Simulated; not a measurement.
Take GaN in the zinc blende structure (space group F-43m, No. 216) as the base.

```yaml
crystal:
  lattice:
    - [0.00000, 2.24904, 2.24904]
    - [2.24904, 0.00000, 2.24904]
    - [2.24904, 2.24904, 0.00000]
  atoms:
    - { symbol: Ga, position: [0.00000, 0.00000, 0.00000] }
    - { symbol: N, position: [0.25000, 0.25000, 0.25000] }
```

Cartesian axes are those of the cell as printed.

Level of theory: PBEsol (PAW, no SOC).

For the base:

```
Property          Value
------------  ---------
Valley order  Γ 1.70 eV
```

It is then changed as follows: the cell is compressed by 3.00 % along z with no lateral relaxation; the atoms relax in the strained cell.

Question: How does this affect the valley order?

Answer: The valley order (the lowest conduction-band minima on the path, energy above the VBM, named in the base's zone) still starts with Γ, which goes from 1.70 eV to 1.80 eV. The X valleys, which are equivalent by symmetry in the cubic base (where only the lowest valley is listed), are split by the strain: X along [001] lies at 3.01 eV and X along [100] at 3.21 eV.

Question: What happens to the stress?

Answer: The stress (xx, yy, zz, yz, xz, xy; compression positive) is (4.93, 4.93, 8.32, 0.00, 0.00, 0.00) GPa.

Question: How does this affect the energy relative to the base?

Answer: The energy increases by 8.8 meV/atom.

The levels and masses belong to the bands next to the band gap. Stability against distortions was not tested. This is not the structure that GaN has at room temperature and ambient pressure.
